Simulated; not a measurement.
For SrSnO₃ (Pm-3m, No. 221, 5 atoms in the cell; start mp-546973; a measured phase of this formula has another space group), PBE (plane waves, PAW) gives:

| Property | Value |
|---|---|
| lattice parameter a | 4.107 Å |
| bulk modulus B0 | 142 GPa |
| cohesive energy | 4.98 eV/atom |

### Question
What does r²SCAN (plane waves, PAW) give for the same quantities?

### Answer

- lattice constant a: 4.059 Å (drops by 1.2 %)
- bulk modulus: 167 GPa (grows by 18 %)
- cohesive energy: 5.17 eV/atom (goes up by 0.19 eV/atom)

Changes are worked out from the printed values.

Unless a cell is named, each level is at its own relaxed cell (PBE 13.85, r²SCAN 13.38 Å³/atom).

Levels without +SOC leave out spin–orbit coupling, which shifts energies and cells of such heavy elements.

Caveats: the bulk modulus is −V dP/dV from two relaxed cells at ±2 % in volume (PBE, r²SCAN); the relaxation could not lower the start's symmetry, so the cell can be a saddle point above a distorted one (PBE, r²SCAN). The program's density-functional and Hartree–Fock values are scalar-relativistic unless marked +SOC, with PAW data made under PBE.

A start named mp-… is a Materials Project structure, which need not be a measured phase.
